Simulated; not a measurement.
**How far PBE and r2SCAN part for Mo, x(Cr) = 0.667, 3 atoms, P-3m1**

Start from Mo in the bcc (W type) structure (space group Im-3m, No. 229; a = 3.161 Å).

(Cell as relaxed with PBE.)

Levels (PAW): PBE (420 eV, no spin-orbit coupling); r2SCAN (500 eV, no spin-orbit coupling).

Each level relaxes its own structure.

| base | PBE | r2SCAN |
|---|---|---|
| volume per atom | 15.79 Å³ | 15.64 Å³ |
| lattice parameter a | 3.161 Å | 3.151 Å |
| band gap | zero | zero |

Perturbation: a fraction x = 0.667 of the Mo sites is given to Cr, ordered in a cell of 3 atoms (starting symmetry P-3m1) and fully relaxed.

```tsv
quantity	PBE	r2SCAN
mixing energy (to 0.01 eV only: unlike meshes or grids)	+0.08 eV/atom	[?]
shortest interatomic distance	2.558 Å	[?]
band gap	zero	[?]
deviation of the volume from the linear (Vegard-type) interpolation	+0.9 %	[?]
```

**Question.** Given the PBE results, estimate those of r2SCAN.

**Answer.** 
- mixing energy (to 0.01 eV only: unlike meshes or grids), r2SCAN: +0.10 eV/atom
- shortest interatomic distance, r2SCAN: 2.544 Å
- band gap, r2SCAN: zero
- deviation of the volume from the linear (Vegard-type) interpolation, r2SCAN: +0.9 %

PBE's mixing energy lies 0.013 eV/atom below r2SCAN's; PBE's shortest interatomic distance lies 0.0146 Å above r2SCAN's (0.6 %); the two agree on the band gap and deviation of the volume from the linear. Neither level is exact; r2SCAN is the comparison here, not a measurement.

Each cell is one ordered arrangement of few atoms, which overstates ordering effects compared with a random alloy. No phonon test of stability was made. Seeded moments were not kept for x(Cr) = 0.667, 3 atoms, P-3m1 and Mo → Cr. All final runs are without spin polarisation. Real Cr is antiferromagnetic at low temperature and ambient pressure, an order that this cell doesn't hold.
